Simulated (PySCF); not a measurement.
PySCF 2.14.0, HF/def2-svp, df: Ta(O)(F)(Me)2 ([CH3][Ta]([CH3])(=[O])[F]), 11 atoms. The geometry is a generated start, not checked to be a minimum at this level.

```json
{
 "task": "energy",
 "method": "hf",
 "basis": "def2-svp",
 "two_electron_scheme": "density fitting",
 "mol.max_memory": "3000 MB",
 "mf.max_cycle": "100",
 "mf.conv_tol": "1e-09 (default)",
 "effective_core_potentials": "those of the basis set, past Kr",
 "basis_functions": "118"
}
```

```xyz
11

Ta     0.9871    -0.0536     0.0766
O      1.7605     0.8643    -1.1297
F      1.7910    -1.0762     1.4440
C     -0.3821    -1.4262    -1.1390
H     -1.2830    -0.9248    -1.4985
H     -0.6913    -2.2685    -0.5140
H      0.1285    -1.8327    -2.0131
C     -0.4020     1.4797     1.0579
H      0.1747     2.2955     1.4987
H     -0.9777     1.0091     1.8594
H     -1.1057     1.9335     0.3578
```

Charge 0 and multiplicity 1 are set for this test and not shown to be the ground state.

With the defaults (mf.diis = true, mf.level_shift = 0, mf.init_guess = minao, mf.damp = 0, mf.diis_start_cycle = 1, mf.diis_space = 8, mf.DIIS = CDIIS) it converges in 14 Fock builds. One run each on 2 threads, 1 BLAS thread, with these changes:
- mf.damp = 0.7, mf.diis_start_cycle = 8
- mf.diis_space = 20
- mf.init_guess = mod_huckel
- mf.level_shift = 0.1 Hartree
- mf.diis = false, mf.damp = 0.7, mf.diis_start_cycle = 999
- mf.diis = false
- mf.init_guess = atom
- mf.init_guess = 1e
- mf.DIIS = ADIIS

Problem. Which of these changes keep the SCF from converging, or lead it to another solution?

Solution. No convergence: mf.diis = false (the run ends without SCF convergence in 100 cycles). The rest reach the solution of the defaults.

| setting | Fock builds | end |
|---|---|---|
| the defaults | 14 | same solution |
| mf.init_guess = atom | 14 | same solution |
| mf.diis_space = 20 | 14 | same solution |
| mf.level_shift = 0.1 Hartree | 15 | same solution |
| mf.init_guess = mod_huckel | 15 | same solution |
| mf.damp = 0.7, mf.diis_start_cycle = 8 | 18 | same solution |
| mf.init_guess = 1e | 19 | same solution |
| mf.DIIS = ADIIS | 20 | same solution |
| mf.diis = false, mf.damp = 0.7, mf.diis_start_cycle = 999 | 48 | same solution |
| mf.diis = false | 101 | no convergence |
